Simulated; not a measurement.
Consider KNbO$_{3}$ (space group P4mm, No. 99; a = 3.975 Å, c = 4.110 Å).

Structures relaxed with r2SCAN (PAW; 500 eV plane waves; no spin-orbit coupling), earlier PAW set.

Base:

Simulated powder pattern, Cu Kα, λ = 1.54184 Å (kinematic, ideal powder, no thermal factors, no anomalous dispersion; the 8 strongest lines at most, above 2 %, up to 2θ = 90°):

```tsv
2θ (°)	I/Imax (%)	hkl
21.62	23	(001)
22.37	42	(100)
31.31	100	(101)
31.84	47	(110)
44.06	20	(002)
45.65	39	(200)
56.39	36	(211)
65.31	22	(202)
```

After one change:

Simulated powder pattern, Cu Kα, λ = 1.54184 Å (kinematic, ideal powder, no thermal factors, no anomalous dispersion; the 8 strongest lines at most, above 2 %, up to 2θ = 90°):

```json
[
 {"2θ (°)": "23.11", "I/Imax (%)": "22"},
 {"2θ (°)": "23.18", "I/Imax (%)": "45"},
 {"2θ (°)": "32.96", "I/Imax (%)": "100"},
 {"2θ (°)": "33.01", "I/Imax (%)": "50"},
 {"2θ (°)": "47.22", "I/Imax (%)": "20"},
 {"2θ (°)": "47.38", "I/Imax (%)": "40"},
 {"2θ (°)": "58.92", "I/Imax (%)": "36"},
 {"2θ (°)": "69.13", "I/Imax (%)": "22"}
]
```

Problem. Which change produced these results?
(A) pressure 18 GPa
(B) pressure 1.8 GPa
(C) pressure 30 GPa
(D) pressure 4.2 GPa

Solution. C, pressure 30 GPa. Its volume per atom is 11.34 Å³ against 12.99 Å³, and its space group is P4mm (No. 99).

Load acts through the strain it causes; cell and atoms are relaxed under it. No phonon test of stability was made. Competing high-pressure phases were not computed. This is not the structure that KNbO3 has at room temperature and ambient pressure.
